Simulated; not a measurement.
wurtzite ZnS, (10-10) cell, strained to GaAs (ZnS held in this type, which need not be the stable form; held in plane at the lattice of GaAs): strain +5.33 and +5.84 % in plane, -3.76 % along the normal after relaxing.

```xyz
8
Lattice="4.0503 0.0000 0.0000 0.0000 6.6741 0.0000 0.0000 0.0000 6.4092" Properties=species:S:1:pos:R:3 pbc="T T T"
Zn     0.0000     0.0218    -0.0032
S      0.0000     2.4877     0.0701
Zn     2.0251     3.3588     1.0714
S      2.0251     5.8248     0.9981
Zn     2.0251     0.0218     3.2014
S      2.0251     2.4877     3.2747
Zn     0.0000     3.3588     4.2760
S      0.0000     5.8248     4.2026
```

Levels used, each named beside its values: PBE (plane waves to 420 eV, PAW); PBE with spin-orbit coupling (plane waves to 420 eV, PAW); HSE06 (plane waves to 420 eV, PAW); HSE06 with spin-orbit coupling (plane waves to 420 eV, PAW). Geometries and values that name no level are of the first. Values not marked SOC have no spin–orbit coupling; PBE gaps are too small against experiment. Its k-point mesh 8×5×5, Fermi–Dirac width 0.01 eV. HSE06 ran on meshes of its own (5×3×3, 4×3×3); its edges and gaps are taken over the mesh and over extra points off it, mostly where PBE has its edges.

All levels ran on one geometry.

```
level       mesh  gap (eV)  valence edge over the mean potential (eV)  conduction edge (eV)
---------  -----  --------  -----------------------------------------  --------------------
PBE        8×5×5      1.44                                       1.79                  3.22
HSE06      5×3×3       ___                                        ___                   ___
PBE+SOC    8×5×5      1.43                                       1.79                  3.22
HSE06+SOC  4×3×3       ___                                        ___                   ___
```

### Question
Some entries are withheld; supply them.

### Answer

- HSE06, gap (eV): 2.59
- HSE06, valence edge over the mean potential (eV): 1.09
- HSE06, conduction edge (eV): 3.68
- HSE06+SOC, gap (eV): 2.59
- HSE06+SOC, valence edge over the mean potential (eV): 1.10
- HSE06+SOC, conduction edge (eV): 3.69
